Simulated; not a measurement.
# TaC in the rock salt structure (space group Fm-3m, No. 225)

Space group Fm-3m (No. 225); a = 4.476 Å, b = 4.476 Å, c = 4.476 Å, α = 90.00°, β = 90.00°, γ = 90.00°

```
atom  site  symmetry       x       y       z
----  ----  --------  ------  ------  ------
C       4a      m-3m  0.0000  0.0000  0.0000
Ta      4b      m-3m  0.5000  0.5000  0.5000
```
(The calculation used a cell of 2 atoms; values per cell refer to that cell.)

Method: PBE, spin-orbit coupling left out. k-mesh 18×18×18 (Γ-centred); smearing 0.05 eV (Fermi–Dirac).

The volume per atom comes out as 11.21 Å³ and the density is 14.29 g/cm³. The band gap is zero and the total energy comes out as -5092.191 eV/atom (σ→0; compares only within this code and set-up).

Relaxations started from symmetric cells, and stability against distortions was not tested. The final runs are not spin-polarised. An odd electron count without spin: TaC.
